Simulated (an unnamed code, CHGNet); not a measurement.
## SrSnO₃ (I4/mcm, No. 140, 10 atoms in the cell; start mp-12867; a measured phase of this formula has another space group): lattice parameter c by level of theory

No measured value is used here.

```
level (code)           value (Å)
---------------------  ---------
CHGNet 0.3.0               8.334
CHGNet-r²SCAN              8.246
LDA (unnamed code)               8.164
PBE (unnamed code)               8.336
PBEsol (unnamed code)            8.241
PBE-D3(BJ) (unnamed code)          ___
r²SCAN (unnamed code)              ___
r²SCAN+rVV10 (unnamed code)      8.206
```

Problem. Complete the blanks.

Solution. 
- PBE-D3(BJ) (unnamed code), value (Å): 8.293
- r²SCAN (unnamed code), value (Å): 8.223

At every level the cell keeps the start's I4/mcm symmetry, so it can be a saddle point above a distorted one. Cutoffs differ between the levels. The unnamed code's density-functional and Hartree–Fock values are scalar-relativistic unless marked +SOC, with PAW data made under PBE.

Machine-learned potentials (CHGNet 0.3.0, CHGNet-r²SCAN) are trained on DFT data: a solid inside that data is no test of them.

A start named mp-… is a Materials Project structure, which need not be a measured phase.
